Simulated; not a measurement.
Base system: BN (space group P6_3/mmc, No. 194; a = 2.5064 Å, c = 6.6147 Å; layered, stacked along the Cartesian z axis). Axes: x lies along a and z along c of the hexagonal cell.

Computed with PBE-D3(BJ), without spin-orbit coupling.

Perturbation: tensor shear ε_xz = +1.33 % (engineering shear γ = 0.0266), atoms relaxed at fixed cell.

Estimate the effect on the energy relative to the base.

The energy is nearly the same.

Predict the new stress.

The stress (xx, yy, zz, yz, xz, xy; compression positive) comes out as (-0.09, -0.03, 0.01, 0.00, -0.13, 0.00) GPa.

The cells carry an imposed strain or load. No phonon test of stability was made.
